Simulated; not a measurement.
**What pressure 7.5 GPa does to ST12 silicon (P4_32_12)**

The reference is Si (space group P4_32_12, No. 96; a = 5.636 Å, c = 6.720 Å; the ST12 structure, a metastable form of silicon).

The change: cell and atoms relaxed at a pressure of 7.5 GPa.

The values are results of PBEsol, PAW, 420 eV (spin-orbit coupling left out), not measurements. Γ-centred 5×5×4 mesh, Fermi–Dirac width 0.05 eV.

| quantity | base | changed | shift |
|---|---|---|---|
| volume per atom | 17.79 Å³ | 16.25 Å³ | -1.54 Å³ |
| density | 2.62 g/cm³ | 2.87 g/cm³ | +0.25 g/cm³ |
| lattice parameter a | 5.636 Å | 5.508 Å | -0.128 Å |
| c/a ratio | 1.192 | 1.167 | -0.0257 |
| enthalpy H = E + PV relative to the base's energy | – | +0.79 eV/atom | – |
| band gap (upper bounds: band edges taken from sampled k-points, so the true extrema may lie between them) | 1.03 eV | 0.69 eV | -0.347 eV |

Final structure:

```xyz
12
Lattice="5.5084 0.0000 0.0000 0.0000 5.5084 0.0000 0.0000 0.0000 6.4269" Properties=species:S:1:pos:R:3 pbc="T T T"
Si     0.4901     0.4901     3.2134
Si     2.2641     3.2443     1.6067
Si     5.0184     5.0184     0.0000
Si     3.2443     2.2641     4.8201
Si     0.9400     2.0116     4.9294
Si     0.7426     3.6942     3.3227
Si     4.5684     3.4968     1.7160
Si     4.7659     1.8142     6.5361
Si     3.6942     0.7426     3.1041
Si     3.4968     4.5684     4.7109
Si     1.8142     4.7659    -0.1093
Si     2.0116     0.9400     1.4974
```

Cost of the whole job for the changed cell (relaxation, final SCF and bands): around 2.1 core-minutes (rough).

Load acts through the strain it causes; cell and atoms are relaxed under it. Whether these cells are dynamically stable was not tested. Competing high-pressure phases were not computed.
